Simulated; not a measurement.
## N on the 1x1 (101) surface of anatase TiO2 (cut with top plane O), one in a 2x1 cell, started at the site 'over Ti at depth 1.4 Å'

Host crystal: anatase TiO2, with a band gap (PBE, scalar-relativistic without spin-orbit coupling).

Method: r2SCAN, at the PBE geometry (plane waves to 500 eV, PAW).

Set-up: 37 atoms, 9.4 Å thick at the start under the adsorbate (thin: gaps and levels are the slab's own); mesh 3x4x1; 0.01 eV smearing; dipole correction on; single point; no symmetry held, on the structure that PBE left; spin-polarised, ending with about 1.0 μB a cell; orders that need a larger cell were not tried, no spin-orbit, no U, no dispersion correction. The program's check for a lower electronic state was not made. At the end it is bonded to O + Ti. In PBE it is, or lies within 0.03 eV of, the lowest of the starts that converged; the order may differ at this level.

```yaml
energy of the end state, in which the adsorbate paired with a surface O atom, against ½ N2(g) at the same level: 82.1 kcal/mol
gap_of_the_slab_on_its_k_mesh: 1.45 eV
highest_filled_level_below_the_top_vacuum_level: 6.71 eV
change_of_the_step_from_the_bottom_to_the_top_vacuum_level_against_the_clean_slab: 0.12 eV
height of the binding atom over the mean of the host atoms within 0.3 Å of the top one: 0.604 Å
magnetic_moment_of_the_cell: 1.00 μB
cost: about 19 core-minutes (a rough figure)
```

A negative adsorption energy means that the adsorbate is more stable on the surface than in its reference.
